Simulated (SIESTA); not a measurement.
Worked example: self-consistent single point of a (001) slab of MgO (cut from a parent of space group no. 225; 8 atoms in the cell) in SIESTA.

Method: GGA PBE, numerical atomic orbitals DZP, PseudoDojo PBE standard norm-conserving potentials (rewritten from UPF to PSML) (SIESTA 5.4.2).

```
CELL_PARAMETERS angstrom
      2.96799     0.00000     0.00000
     -2.96799     2.96799     0.00000
      0.00000     0.00000    20.29598
ATOMIC_POSITIONS crystal
  Mg 0.00000 0.00000 0.44830
  Mg 0.00000 0.50000 0.34490
  Mg 0.00000 0.00000 0.65510
  Mg 0.00000 0.50000 0.55171
  O  0.00000 0.50000 0.44830
  O  0.00000 0.00000 0.34490
  O  0.00000 0.50000 0.65510
  O  0.00000 0.00000 0.55171
```

Reference input (self-consistent single point, DFT, GGA PBE, numerical atomic orbitals DZP, PseudoDojo PBE standard norm-conserving potentials (rewritten from UPF to PSML)): XC.functional = GGA; XC.authors = PBE; potentials = PseudoDojo PBE standard; PAO.BasisSize = DZP; PAO.EnergyShift = 0.01 Ry; MeshCutoff = 350 Ry; kgrid.MonkhorstPack = 5 5 1; OccupationFunction = FD; ElectronicTemperature = 0.02 eV; MaxSCFIterations = 150; SCF.Mixer.Method = Pulay; SCF.Mixer.Weight = 0.2. This run's input differs from it in these lines:

```diff
@@ -32,3 +32,3 @@
 PAO.EnergyShift              0.01 Ry
-MeshCutoff                   350 Ry
+MeshCutoff                   175 Ry
 %block kgrid.MonkhorstPack
```

Output (repeated stretches shortened):

```
        iscf     Eharris(eV)        E_KS(eV)     FreeEng(eV)     dDmax    Ef(eV) dHmax(eV)
   scf:    1    -8239.785620    -8265.088030    -8265.088030  1.519043 -3.975611 11.286431
   scf:    2    -8274.221363    -8270.250783    -8270.250783  0.183381 -3.916081  5.649072
   scf:    3    -8271.957590    -8271.704299    -8271.704299  0.222194 -4.040470  1.665475
   scf:    4    -8271.762134    -8271.740192    -8271.740192  0.020481 -4.190399  1.179479
   scf:    5    -8271.769587    -8271.756230    -8271.756230  0.029833 -4.629730  0.162697
   [... 3 lines left out ...]
   scf:    9    -8271.758192    -8271.758161    -8271.758161  0.001206 -4.705460  0.002233
   scf:   10    -8271.758161    -8271.758161    -8271.758161  0.000064 -4.704916  0.001001
   scf:   11    -8271.758161    -8271.758161    -8271.758161  0.000025 -4.704865  0.000451
   scf:   12    -8271.758161    -8271.758161    -8271.758161  0.000004 -4.704964  0.000017
SCF Convergence by DM+H criterion
max |DM_out - DM_in|         :     0.0000044380
max |H_out - H_in|      (eV) :     0.0000174563
SCF cycle converged after 12 iterations

Using DM_out to compute the final energy and forces

siesta: E_KS(eV) =            -8271.7582

siesta: E_KS - E_eggbox =     -8271.7582

siesta: Atomic forces (eV/Ang):
     1    0.000000   -0.000000   -0.066145
     2    0.000000    0.000000    0.025787
     3    0.000000   -0.000000   -0.025263
     4   -0.000000    0.000000    0.064658
     5   -0.000000    0.000000   -0.006845
     6    0.000000   -0.000000   -0.475704
     7   -0.000000    0.000000    0.476186
     8   -0.000000    0.000000    0.006450
   Tot   -0.000000    0.000000   -0.000876
   Max    0.476186
   Res    0.138894    sqrt( Sum f_i^2 / 3N )
   Max    0.476186    constrained

   [... lines left out ...]
siesta: FreeEng =     -8271.758161
   [... lines left out ...]

siesta: Cell volume =        178.786467 Ang**3

siesta: Pressure (static):
siesta:                Solid            Molecule  Units
siesta:          -0.00000135         -0.00006201  Ry/Bohr**3
siesta:          -0.00012415         -0.00569326  eV/Ang**3
siesta:          -0.19890810         -9.12161178  kBar

siesta: Electric dipole (a.u.)  =   -0.000000   -0.000000   -0.000000
siesta: Electric dipole (Debye) =   -0.000000   -0.000000   -0.000000
```

The run converged in 12 iterations. Against the reference run the free energy goes down by 12.2 meV/atom, the largest force, on the outer O atoms, moves little (0.481 to 0.476 eV/Å) and the gap on the k-mesh hardly changes (3.854 to 3.852 eV). The forces on the Mg atoms do suffer from the coarser real-space mesh: along z, that on atom 1 goes from 0.071 to -0.066 eV/Å and that on atom 2 from 0.136 to 0.026 eV/Å. So the largest force alone doesn't show whether the forces are converged.

The starting cell has typed, rounded lattice constants, without a prior relaxation at this level. The slab is cut from that crystal, and its faces are unrelaxed. Its lattice was rescaled by up to half a per cent. Spin polarisation is off, which suits this closed-shell, non-polar face; a gap of a slab can lie between surface states. Values carry the incompleteness of an atom-centred basis.
